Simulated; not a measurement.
**PbTiO3, pressure series**

Consider PbTiO3 in the cubic perovskite structure (space group Pm-3m, No. 221; a = 3.967 Å).

Cell and atoms are relaxed at each pressure.

Calculations: DFT with PBE, PAW potentials and a 420 eV plane-wave cutoff, without spin-orbit coupling, earlier PAW set.

```tsv
pressure (GPa)	volume per atom (Å³/atom)
-2	12.630
-1	12.554
0	12.481
0.9	12.418
4.5	12.178
9	?
15	11.597
22.5	11.258
30	10.963
```

Task: Fit the third-order Birch–Murnaghan form P(V) = (3B₀/2)[(V₀/V)^(7/3) − (V₀/V)^(5/3)]·[1 + (3/4)(B₀′ − 4)((V₀/V)^(2/3) − 1)] (squares taken in P) to the rows shown and predict the withheld row.

Result: Least squares on the printed values gives V₀ = 12.481 Å³/atom, B₀ = 174 GPa, B₀′ = 4.4; this predicts 11.911 Å³/atom, and the run gives 11.911 Å³/atom, in agreement.

Load acts through the strain it causes; cell and atoms are relaxed under it. Whether these cells are dynamically stable was not tested. No other phases were tried under pressure. The final runs are not spin-polarised. Many cubic perovskites are stable only at high temperature; tilts and polar distortions were not tested. This is not the structure that PbTiO3 has at room temperature and ambient pressure.
